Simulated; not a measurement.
## A computed series for Li2Se: response to strain

Start from Li2Se in the anti-fluorite structure (space group Fm-3m, No. 225; a = 6.0063 Å). Axes: x, y, z lie along the cube axes.

Strains are applied to the cell and any free atomic positions relax; under biaxial strain the out-of-plane vector relaxes too.

All numbers come from PBE (PAW; 420 eV plane waves; scalar-relativistic without spin-orbit coupling).

```tsv
biaxial strain, plane normal [001], relaxed out of plane (%)	out-of-plane strain (%)
0	0.00
0.5	-0.25
1	-0.50
1.5	-0.75
2	?
2.5	-1.23
3	-1.46
```

**Question.** Fit ε⊥ = −νε + γε² (strains in %) to the rows shown and predict the withheld row.

**Answer.** Least squares on the printed values gives ν = 0.51 (the biaxial Poisson response) and γ = 0.007 (largest residual 0.00 %); this predicts -0.99 %, and the run gives -1.00 %, in agreement.

Stability against distortions was not tested.
